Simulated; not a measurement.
A structure of bcc Ta (1 1 0) on silicon (1 1 0) (film strained to the substrate, started from cuts of the bulks and a machine-learned relaxation) off equilibrium:

```xyz
56
Lattice="7.7357 0.0000 0.0124 0.0000 5.4700 0.0256 3.2640 -0.7916 25.2590" Properties=species:S:1:pos:R:3 pbc="T T T"
Si     4.8586     2.8001     3.0802
Si     1.0123     2.8322     2.9306
Si     6.7998     1.4267     2.9305
Si     2.9464     1.4658     3.1134
Si     6.5790    -0.0235     1.0177
Si     3.7983     0.7066     1.0388
Si     1.1891     4.3582     1.0453
Si     3.9688     3.6725     1.0419
Si     1.0000     2.7563     6.8810
Si     4.8751     2.7574     6.9046
Si     2.9338     1.3894     6.9024
Si     6.8094     1.3901     6.8857
Si     2.9364     0.0267     4.9748
Si     6.8166     0.0599     4.9279
Si     4.8820     4.1623     4.9936
Si     0.9989     4.1346     4.9416
Si     4.8577     2.7200    10.7644
Si     8.7224     2.7211    10.7692
Si     6.7901     1.3517    10.7571
Si     2.9220     1.3506    10.7590
Si     6.7998     0.0020     8.8135
Si     2.9296     0.0005     8.8195
Si     8.7310     4.1052     8.8386
Si     4.8660     4.1067     8.8429
Si     8.7473     2.8484    14.7220
Si     4.8856     2.7631    14.7014
Si     2.8690     1.1644    14.7040
Si     6.7336     1.2445    14.6989
Si     2.9133    -0.0454    12.6850
Si     6.7791    -0.0275    12.6936
Si     4.8540     4.0664    12.7120
Si     8.7161     4.0834    12.7143
Ta     9.6708     1.9857    17.0234
Ta     7.0368     2.9089    16.7333
Ta     9.6745     4.7244    16.5610
Ta     7.1223     0.1356    17.0164
Ta     4.5759     1.0658    16.7159
Ta     4.4906     3.8335    17.0293
Ta     8.3984     3.7949    19.2282
Ta     5.8163     4.6976    19.4137
Ta     8.3839     1.0551    19.3860
Ta     5.8128     1.9640    19.2531
Ta     3.2342     2.8588    19.3801
Ta     3.2211     0.1241    19.1889
Ta     7.1225     0.1196    21.8957
Ta     4.5403     1.0164    21.7976
Ta     7.1033     2.8281    21.8475
Ta     4.5259     3.7326    21.8520
Ta     9.6971     4.6691    21.7947
Ta     9.6727     1.9135    21.8593
Ta     5.7842     1.8028    24.4207
Ta     3.1883     2.8069    24.2347
Ta     5.8300     4.5289    24.2634
Ta     3.3219     0.0667    24.2052
Ta     8.4686     1.0646    24.4494
Ta     8.4190     3.8090    24.2293
```

Computed with PBE (plane waves to 420 eV, PAW). No spin–orbit coupling; the runs are not spin-polarised. Its k-point mesh 4×5×1, Fermi–Dirac width 0.05 eV.

What forces act on the atoms (eV/Å, in the order given), and what is the pressure?


| atom | Fx | Fy | Fz |
|---|---|---|---|
| Si1 | -0.276 | 0.318 | 0.123 |
| Si2 | 0.018 | 0.209 | -0.082 |
| Si3 | -0.033 | -0.221 | 0.014 |
| Si4 | 0.262 | -0.297 | 0.074 |
| Si5 | -0.590 | 0.247 | 0.231 |
| Si6 | -0.171 | 0.218 | 0.309 |
| Si7 | 0.604 | -0.385 | 0.410 |
| Si8 | 0.171 | -0.286 | 0.392 |
| Si9 | -0.036 | 0.037 | -0.011 |
| Si10 | 0.012 | -0.046 | -0.051 |
| Si11 | -0.018 | 0.055 | -0.023 |
| Si12 | 0.026 | 0.005 | 0.033 |
| Si13 | -0.154 | -0.120 | -0.116 |
| Si14 | -0.010 | 0.169 | -0.034 |
| Si15 | 0.179 | 0.136 | -0.088 |
| Si16 | -0.022 | -0.137 | 0.052 |
| Si17 | 0.000 | -0.023 | 0.003 |
| Si18 | 0.001 | -0.014 | 0.017 |
| Si19 | -0.014 | 0.001 | 0.044 |
| Si20 | 0.018 | 0.049 | 0.075 |
| Si21 | -0.018 | -0.002 | -0.029 |
| Si22 | 0.006 | -0.001 | 0.010 |
| Si23 | 0.004 | -0.013 | 0.019 |
| Si24 | 0.003 | 0.029 | 0.025 |
| Si25 | 0.039 | 0.054 | -0.469 |
| Si26 | -0.068 | 0.085 | -0.481 |
| Si27 | -0.045 | -0.067 | -0.455 |
| Si28 | 0.099 | -0.104 | -0.469 |
| Si29 | -0.024 | 0.083 | -0.052 |
| Si30 | 0.128 | 0.140 | 0.089 |
| Si31 | -0.134 | -0.099 | 0.131 |
| Si32 | 0.040 | -0.075 | -0.026 |
| Ta33 | 0.072 | -0.020 | -0.526 |
| Ta34 | 0.569 | -0.039 | 0.499 |
| Ta35 | 0.029 | 0.002 | 1.111 |
| Ta36 | -0.002 | -0.128 | -0.371 |
| Ta37 | -0.558 | 0.031 | 0.486 |
| Ta38 | -0.032 | 0.136 | -0.251 |
| Ta39 | -0.104 | -0.075 | 0.578 |
| Ta40 | -0.030 | -0.044 | -0.086 |
| Ta41 | 0.103 | -0.040 | 0.348 |
| Ta42 | -0.054 | -0.038 | 0.585 |
| Ta43 | 0.008 | -0.079 | 0.165 |
| Ta44 | 0.042 | 0.148 | 0.509 |
| Ta45 | 0.171 | -0.177 | -0.733 |
| Ta46 | 0.014 | -0.216 | 0.269 |
| Ta47 | -0.250 | 0.261 | -0.229 |
| Ta48 | 0.051 | 0.072 | -0.857 |
| Ta49 | -0.128 | -0.125 | -0.197 |
| Ta50 | 0.139 | 0.211 | -0.332 |
| Ta51 | -0.185 | -0.118 | -0.448 |
| Ta52 | -0.214 | -0.580 | 0.084 |
| Ta53 | 0.113 | 0.422 | -0.020 |
| Ta54 | 0.253 | 0.649 | 0.145 |
| Ta55 | 0.264 | 0.083 | -0.784 |
| Ta56 | -0.269 | -0.282 | 0.388 |

Pressure: 3.93 GPa.
